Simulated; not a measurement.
A 217-atom cell of Ga on the Si site + 1 H in silicon, charge 0, off equilibrium (a step of a relaxation). Computed with PBE, PAW (plane waves to 420 eV). Γ-point k-points, no spin polarisation. The relaxation began from host sites, with small random moves. Other starts of this defect can end lower.

```
217
Lattice="16.410 0.000 0.000 0.000 16.410 0.000 0.000 0.000 16.410" Properties=species:S:1:pos:R:3 pbc="T T T"
Ga     0.042     0.031     0.032
Si    -0.017     2.748     2.748
Si     1.411     1.431     1.423
Si     1.369     4.106     4.108
Si     2.738    -0.013     2.742
Si     2.743     2.745    -0.011
Si     4.101     1.370     4.102
Si     4.103     4.106     1.372
Si    -0.002    -0.002     5.473
Si    -0.002     2.735     8.208
Si     1.365     1.365     6.841
Si     1.369     4.103     9.573
Si     2.736    -0.001     8.207
Si     2.732     2.733     5.473
Si     4.104     1.367     9.573
Si     4.103     4.102     6.839
Si    -0.001    -0.001    10.941
Si     0.002     2.755    13.652
Si     1.369     1.365    12.306
Si     1.365     4.111    15.037
Si     2.758    -0.005    13.655
Si     2.736     2.734    10.941
Si     4.109     1.365    15.037
Si     4.104     4.104    12.307
Si    -0.002     5.471     0.001
Si    -0.002     8.206     2.737
Si     1.364     6.840     1.367
Si     1.367     9.571     4.105
Si     2.731     5.472     2.735
Si     2.735     8.206     0.000
Si     4.102     6.837     4.104
Si     4.103     9.572     1.369
Si    -0.005     5.470     5.471
Si    -0.001     8.200     8.202
Si     1.366     6.834     6.836
Si     1.368     9.565     9.568
Si     2.734     5.469     8.205
Si     2.734     8.204     5.472
Si     4.103     6.837     9.572
Si     4.102     9.572     6.839
Si     0.000     5.478    10.933
Si     0.000     8.206    13.678
Si     1.367     6.840    12.308
Si     1.368     9.574    15.044
Si     2.739     5.475    13.674
Si     2.736     8.204    10.939
Si     4.104     6.841    15.042
Si     4.105     9.570    12.308
Si    -0.001    10.941     0.002
Si     0.000    13.651     2.757
Si     1.369    12.306     1.368
Si     1.365    15.036     4.110
Si     2.735    10.940     2.737
Si     2.759    13.651     0.001
Si     4.104    12.307     4.104
Si     4.109    15.035     1.367
Si    -0.001    10.931     5.481
Si    -0.001    13.675     8.207
Si     1.366    12.306     6.842
Si     1.367    15.042     9.574
Si     2.735    10.939     8.207
Si     2.738    13.673     5.476
Si     4.105    12.307     9.571
Si     4.104    15.042     6.840
Si     0.000    10.931    10.932
Si     0.031    13.670    13.673
Si     1.368    12.293    12.296
Si     1.440    15.013    15.015
Si     2.738    10.937    13.674
Si     2.737    13.673    10.939
Si     4.119    12.292    15.042
Si     4.118    15.039    12.295
Si     5.471    -0.002     0.001
Si     5.471     2.733     2.734
Si     6.839     1.365     1.367
Si     6.838     4.102     4.103
Si     8.205    -0.002     2.736
Si     8.206     2.734     0.001
Si     9.572     1.366     4.104
Si     9.572     4.103     1.369
Si     5.467    -0.003     5.467
Si     5.470     2.734     8.204
Si     6.832     1.367     6.833
Si     6.837     4.102     9.572
Si     8.199     0.000     8.199
Si     8.203     2.734     5.470
Si     9.563     1.369     9.564
Si     9.570     4.103     6.838
Si     5.479    -0.001    10.933
Si     5.475     2.737    13.675
Si     6.840     1.367    12.306
Si     6.841     4.104    15.043
Si     8.205     0.000    13.677
Si     8.205     2.736    10.939
Si     9.572     1.367    15.044
Si     9.570     4.105    12.307
Si     5.469     5.469    -0.002
Si     5.470     8.204     2.735
Si     6.833     6.833     1.369
Si     6.837     9.571     4.104
Si     8.204     5.469     2.735
Si     8.201     8.198     0.001
Si     9.570     6.837     4.103
Si     9.564     9.564     1.370
Si     5.468     5.468     5.470
Si     5.470     8.205     8.206
Si     6.836     6.837     6.838
Si     6.839     9.573     9.573
Si     8.204     5.470     8.205
Si     8.204     8.204     5.471
Si     9.572     6.838     9.573
Si     9.572     9.572     6.838
Si     5.471     5.471    10.938
Si     5.474     8.206    13.675
Si     6.838     6.838    12.308
Si     6.845     9.569    15.043
Si     8.207     5.473    13.675
Si     8.207     8.206    10.942
Si     9.573     6.842    15.043
Si     9.574     9.576    12.309
Si     5.481    10.930     0.001
Si     5.475    13.675     2.739
Si     6.840    12.306     1.369
Si     6.840    15.042     4.106
Si     8.205    10.939     2.737
Si     8.206    13.675     0.002
Si     9.571    12.307     4.106
Si     9.572    15.041     1.370
Si     5.470    10.939     5.472
Si     5.475    13.674     8.206
Si     6.839    12.307     6.839
Si     6.844    15.041     9.571
Si     8.208    10.941     8.208
Si     8.207    13.675     5.474
Si     9.575    12.309     9.576
Si     9.571    15.041     6.845
Si     5.471    10.939    10.942
Si     5.474    13.673    13.675
Si     6.841    12.307    12.308
Si     6.839    15.042    15.044
Si     8.209    10.943    13.677
Si     8.210    13.675    10.944
Si     9.576    12.311    15.045
Si     9.577    15.043    12.313
Si    10.940    -0.001     0.001
Si    10.939     2.734     2.737
Si    12.305     1.365     1.370
Si    12.306     4.103     4.105
Si    13.657    -0.001     2.755
Si    13.656     2.753     0.002
Si    15.034     1.365     4.113
Si    15.033     4.111     1.368
Si    10.933    -0.002     5.479
Si    10.938     2.736     8.205
Si    12.305     1.366     6.842
Si    12.307     4.104     9.571
Si    13.675    -0.001     8.207
Si    13.672     2.738     5.477
Si    15.041     1.367     9.575
Si    15.040     4.104     6.843
Si    10.926     0.001    10.928
Si    10.936     2.737    13.674
Si    12.287     1.370    12.290
Si    12.296     4.114    15.040
Si    13.660     0.025    13.660
Si    13.672     2.735    10.937
Si    14.998     1.434    14.996
Si    15.038     4.117    12.294
Si    10.934     5.476     0.001
Si    10.938     8.204     2.737
Si    12.305     6.840     1.369
Si    12.306     9.570     4.104
Si    13.671     5.476     2.739
Si    13.675     8.205     0.002
Si    15.039     6.841     4.105
Si    15.042     9.574     1.369
Si    10.937     5.470     5.471
Si    10.940     8.207     8.208
Si    12.305     6.838     6.839
Si    12.308     9.575     9.577
Si    13.674     5.474     8.208
Si    13.673     8.207     5.475
Si    15.042     6.844     9.573
Si    15.040     9.570     6.845
Si    10.941     5.471    10.941
Si    10.943     8.210    13.677
Si    12.306     6.841    12.309
Si    12.312     9.577    15.045
Si    13.674     5.473    13.675
Si    13.676     8.210    10.945
Si    15.042     6.839    15.044
Si    15.043     9.578    12.314
Si    10.929    10.929     0.002
Si    10.937    13.673     2.738
Si    12.292    12.292     1.370
Si    12.296    15.038     4.117
Si    13.673    10.936     2.739
Si    13.669    13.666     0.029
Si    15.039    12.292     4.119
Si    15.010    15.003     1.436
Si    10.940    10.940     5.471
Si    10.944    13.675     8.211
Si    12.306    12.306     6.843
Si    12.312    15.043     9.579
Si    13.675    10.943     8.211
Si    13.674    13.672     5.476
Si    15.042    12.312     9.579
Si    15.042    15.042     6.840
Si    10.944    10.944    10.945
Si    10.951    13.683    13.685
Si    12.312    12.313    12.314
Si    12.324    15.052    15.053
Si    13.683    10.952    13.686
Si    13.683    13.684    10.954
Si    15.052    12.326    15.053
Si    15.052    15.051    12.326
H     -1.013    -0.743    -0.877
```

### Question
Which atoms (counted from 1) feel the largest forces, and how much energy is released by the end of this relaxation?

### Answer

```tsv
atom	Fx	Fy	Fz	size (eV/Å)
Ga1	0.36	-0.21	0.13	0.43
H217	-0.27	0.27	-0.03	0.39
Si167	-0.06	-0.07	-0.10	0.14
```
Relaxation lowers the energy by 1.09 eV.
